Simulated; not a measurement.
We look at the energy of configuration A over configuration B. The value is E(A) − E(B).

Cell A: a slab of Ru (hcp, P6₃/mmc) cut along (0001), 21 atoms, hexagonal cell of 5.44 Å (25.7 Å²), symmetry P3m1, 10.4 Å thick under 16 Å of vacuum, in-plane vectors held at the crystal's; planes from bottom to top: Ru4 × 5 | Cl, its two faces unlike (dipole correction applied); added, foreign or displaced atoms, above the top plane: Cl bound to 3 Ru at 2.49 Å; spin state with PBE: run without spin, k-point mesh 10×10×1.
```xyz
21
Lattice="5.4439 0.0000 0.0000 2.7219 4.7145 0.0000 0.0000 0.0000 26.5276" Properties=species:S:1:pos:R:3 pbc="T T T"
Ru     0.0000     0.0000     8.0860
Ru     2.7219     0.0051     8.0906
Ru     1.3654     2.3547     8.0906
Ru     4.0785     2.3547     8.0906
Ru     5.4439     1.5752    10.1552
Ru     2.7219     1.5715    10.1441
Ru     6.8016     3.9269    10.1552
Ru     4.0861     3.9269    10.1552
Ru     0.0000     0.0000    12.2948
Ru     2.7219    -0.0069    12.3212
Ru     1.3550     2.3607    12.3212
Ru     4.0889     2.3607    12.3212
Ru     5.4439     1.5713    14.4913
Ru     2.7219     1.5715    14.4570
Ru     6.8050     3.9289    14.4913
Ru     4.0827     3.9289    14.4913
Ru     0.0000     0.0000    16.5122
Ru     2.7219     0.0097    16.5563
Ru     1.3693     2.3524    16.5563
Ru     4.0745     2.3524    16.5563
Cl     2.7219     1.5715    18.4926
```

Cell B: a slab of Ru (hcp, P6₃/mmc) cut along (0001), 21 atoms, hexagonal cell of 5.44 Å (25.7 Å²), symmetry P3m1, 10.4 Å thick under 16 Å of vacuum, in-plane vectors held at the crystal's; planes from bottom to top: Ru4 × 5 | Cl, its two faces unlike (dipole correction applied); added, foreign or displaced atoms, above the top plane: Cl bound to 3 Ru at 2.50 Å; spin state with PBE: run without spin, k-point mesh 10×10×1.
```
CELL_PARAMETERS angstrom
      5.44387     0.00000     0.00000
      2.72194     4.71453     0.00000
      0.00000     0.00000    26.52755
ATOMIC_POSITIONS crystal
  Ru 0.00002 0.00002 0.30484
  Ru 0.49996 0.00002 0.30484
  Ru 0.00002 0.49996 0.30484
  Ru 0.50000 0.50000 0.30521
  Ru 0.83369 0.33316 0.38272
  Ru 0.33316 0.33316 0.38272
  Ru 0.83333 0.83333 0.38266
  Ru 0.33316 0.83369 0.38272
  Ru 0.99934 0.99934 0.46409
  Ru 0.50131 0.99934 0.46409
  Ru 0.99934 0.50131 0.46409
  Ru 0.50000 0.50000 0.46446
  Ru 0.83195 0.33402 0.54577
  Ru 0.33402 0.33402 0.54577
  Ru 0.83333 0.83333 0.54664
  Ru 0.33402 0.83195 0.54577
  Ru 0.00192 0.00192 0.62383
  Ru 0.49616 0.00192 0.62383
  Ru 0.00192 0.49616 0.62383
  Ru 0.50000 0.50000 0.62288
  Cl 0.16667 0.16667 0.69761
```

Plane-wave PAW calculations with the program, its default PAW set, cutoff 420 eV, 500 eV for r2SCAN. The structures are at rest with PBE, within the held lattices; other levels are single points on them. Neutral cells; Fermi-Dirac smearing of at most 0.10 eV in the solids, energies taken to zero width. The lattices are those relaxed with PBE, so at other levels the solids can be strained, which adds to the spread. Larger cells are relaxed from a start prepared with the learned potential CHGNet till forces fall under 0.03 eV/Å, which some starts already meet. A dispersion term (D3(BJ), or D4 for r2SCAN) was computed beside these levels and is taken off wherever the name lacks it. Nuclei at rest; no vibrational terms. The structures are the rest points that the relaxations reached, not proven lowest. The d electrons get no Hubbard U. Values are for these cell sizes. Cell A has symmetry P3m1 and got no random move, so less symmetric positions, which may lie lower, weren't tried. Cell B has symmetry P3m1 and got no random move, so less symmetric positions, which may lie lower, weren't tried.

Question: What is the computed value (r2SCAN)?

Answer: 0.05 eV for A less B, so B lies slightly lower.

Question: What do the other levels give, and how wide is the spread?

Answer: 
```tsv
Method	value (eV)	less r2SCAN
PBE	0.06	0.01
```

The levels span only 0.01 eV, too little to tell them apart.
